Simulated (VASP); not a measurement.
# GaP: stress against strain

GaP (zinc blende, F-43m, 19.574 Å³/atom and stress up to 0.16 GPa in the relaxed cell, cube axes along x, y and z) under an equal strain ε along x and y, with z held. LDA in VASP (plane waves, PAW), 480 eV, 10×10×10 Γ-centred mesh, Gaussian smearing 0.05 eV; ions are relaxed, or left where forces stay under 0.02 eV/Å, within the symmetry of each cell. Stress is positive for a compressed cell.

Here s stands for strain and y for stress xx.

```csv
strain (%),stress xx (GPa)
-1.50,3.49
-1.00,2.33
-0.50,1.22
0.00,0.16
0.50,-0.85
1.00,-1.82
1.50,-2.75
3.00,?
```

### Question
Fit y against s with a straight line, and predict the withheld value at s = 3.00.

### Answer
Means: s 0, y 0.254. About the means, the sum of products is -14.545 and the sum of squares of s is 7.0000; the slope is their ratio. Least squares gives y = 0.254 - 2.0779·s. Residuals (row less fit): 0.119, -0.002, -0.073, -0.094, -0.065, 0.004, 0.113; standard error 0.095 (degrees of freedom: 5). The slope gives the elastic constants C11 + C12 = 208 ± 4 GPa (± standard error of the fit, which holds the terms cut off). At the withheld row, y = 0.254 - 2.0779 × 3.0 = -5.980 GPa. The calculation gives -5.28 GPa, 0.700 GPa above the prediction (8.0 % of the range of y in the table). The row lies outside the fitted rows, so this is an extrapolation. From the scatter of the fitted rows alone, a prediction at this place has a standard error of 0.148 GPa, so the miss is 4.7 times that.

A polynomial of degree 2 through the 12 other runs of the series gives -5.24 there, so most of the miss is curvature that the fit leaves out. Rows are the converged runs of the series near zero and its far end, less any whose ions stayed unrelaxed beside relaxed ones; series whose fitted rows scatter by over a few per cent of the range, as at a crossing or softening among them, aren't shown in this form. Most that stay on the fit to the last digits aren't either.
